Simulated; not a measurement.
This input is the reference run, Mg2Ge in the anti-fluorite structure (space group Fm-3m, No. 225), computed with PBE, scalar-relativistic without spin-orbit coupling:

Input:
```yaml
crystal:
  lattice:
    - [0, 3.2106242596, 3.2106242596]
    - [3.2106242596, 0, 3.2106242596]
    - [3.2106242596, 3.2106242596, 0]
  atoms:
    - { symbol: Ge, position: [0, 0, 0] }
    - { symbol: Mg, position: [0.25, 0.25, 0.25] }
    - { symbol: Mg, position: [0.75, 0.75, 0.75] }
basis: { ecutwfc: 420, ecutrho_ratio: 4, xc_grid: 2, fft_grid_basis: typed }
kpoints: { mp_grid: { grid: [9, 9, 9] } }
hamiltonian:
  xc: pbe
  dispersion: none
  pseudopotentials: { kind: paw }
scf: { occupations: { method: fermi_dirac, width: 0.05 }, convergence: { dr2_threshold: 0.0000000003 } }
output: { forces: true, stress: true }
checkpoint: { write: state.ck, write_every: 1000 }
```

Question: Write the input for this change: uniaxial strain ε_xx = +2.00 %, all other strain components held at zero, atoms relaxed at fixed cell.

Answer: 
Input:
```yaml
crystal:
  lattice:
    - [0, 3.2106242596, 3.2106242596]
    - [3.2748367448, 0, 3.2106242596]
    - [3.2748367448, 3.2106242596, 0]
  atoms:
    - { symbol: Ge, position: [0, 0, 0] }
    - { symbol: Mg, position: [0.25, 0.25, 0.25] }
    - { symbol: Mg, position: [0.75, 0.75, 0.75] }
basis: { ecutwfc: 420, ecutrho_ratio: 4, xc_grid: 2, fft_grid_basis: typed }
kpoints: { mp_grid: { grid: [9, 9, 9] } }
hamiltonian:
  xc: pbe
  dispersion: none
  pseudopotentials: { kind: paw }
scf: { occupations: { method: fermi_dirac, width: 0.05 }, convergence: { dr2_threshold: 0.0000000003 } }
relax: { f_tol: 0.005, max_steps: 50 }
output: { forces: true, stress: true }
checkpoint: { write: state.ck, write_every: 1000 }
```
This is the input that was run.

Whether these cells are dynamically stable was not tested.
